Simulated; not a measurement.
Carrier properties of ZnO under load (space group R3m)

Data:

```yaml
crystal:
  lattice:
    - [0.02308, 2.28928, 2.28928]
    - [2.28928, 0.02308, 2.28928]
    - [2.28928, 2.28928, 0.02308]
  atoms:
    - { symbol: Zn, position: [0.99882, 0.99882, 0.99882] }
    - { symbol: O, position: [0.75118, 0.75118, 0.75118] }
```

All values below come from PBEsol with spin-orbit coupling, rigid bands (plane waves, PAW). Condition of this run: uniaxial stress along [111] of -2 GPa (compression positive) (the target of the relaxation). Geometry: cell and atoms relaxed with PBEsol, then loaded as said.

```
Quantity                                                                                                                                                       Result
---------------------------------------------------------------------------------------------------------------------------------------  ----------------------------
band gap                                                                                                                                                      0.56 eV
electron conductivity mass (300 K, dilute)                                                                                                                   0.136 mₑ
hole conductivity mass (300 K, dilute)                                                                                                                        1.75 mₑ
effective density of states N_c (300 K)                                                                                                                   1.2e18 cm⁻³
effective density of states N_v (300 K)                                                                                                                   8.3e19 cm⁻³
density-of-states mass, electrons                                                                                                                            0.129 mₑ
density-of-states mass, holes                                                                                                                                  2.2 mₑ
Seebeck coefficient, n-type 1e19 cm⁻³, 300 K                                                                                                                 -84 μV/K
best n-type power factor at 300 K for τ = 10 fs (best axis; densities from 1e16 to 1e21 cm⁻³ tried, whether or not they can be reached)  1.32 μW/(cm·K²) at 3e18 cm⁻³
Seebeck coefficient, p-type 1e19 cm⁻³, 300 K                                                                                                                 460 μV/K
```

Rigid bands; masses and Seebeck coefficients take one relaxation time τ for all states and one kind of carrier; polarons and phonon drag are left out.

ZnO under load (space group R3m) is not the form stable at room temperature and pressure; it is a metastable, high-pressure, high- or low-temperature or hypothetical form.
